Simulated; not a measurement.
**PtGe: response to strain**

Take PtGe (space group Pnma, No. 62) as the base.

```
CELL_PARAMETERS angstrom
      5.81870     0.00000     0.00000
      0.00000     3.75708     0.00000
      0.00000     0.00000     6.17516
ATOMIC_POSITIONS crystal
  Pt 0.99778 0.25000 0.19239
  Pt 0.49778 0.25000 0.30761
  Pt 0.00222 0.75000 0.80761
  Pt 0.50222 0.75000 0.69239
  Ge 0.18633 0.25000 0.58845
  Ge 0.68633 0.25000 0.91155
  Ge 0.81367 0.75000 0.41155
  Ge 0.31367 0.75000 0.08845
```

Cartesian axes are those of the cell as printed.

Strains are applied to the cell and any free atomic positions relax; under biaxial strain the out-of-plane vector relaxes too; under stress the whole cell relaxes.

Levels (PAW): PBE (420 eV, no spin-orbit coupling); r2SCAN (500 eV, no SOC).

The base cell above is that of PBE; each level relaxes its own structures.

| case | shortest interatomic distance, PBE | shortest interatomic distance, r2SCAN |
|---|---|---|
| biaxial strain −1.42 %, plane normal [001], relaxed out of plane | 2.500 Å | 2.474 Å |
| biaxial strain +3.10 %, plane normal [001], relaxed out of plane | 2.519 Å | 2.488 Å |
| uniaxial strain ε_yy = +5.00 % | 2.515 Å | 2.486 Å |
| tensor shear ε_xz = +0.36 % | 2.502 Å | 2.474 Å |
| uniaxial stress, 1 GPa tension along x | 2.513 Å | 2.484 Å |

PBE lies above r2SCAN in every row, by 0.026 Å to 0.031 Å. Near ties aside, they put the cases in the same order.

Without a gap, meshes like the base's 8×12×8 leave anisotropic stresses uncertain by several tenths of a GPa, and small strain energies with them. Stability under load was not tested beyond the relaxation. The final runs are not spin-polarised.
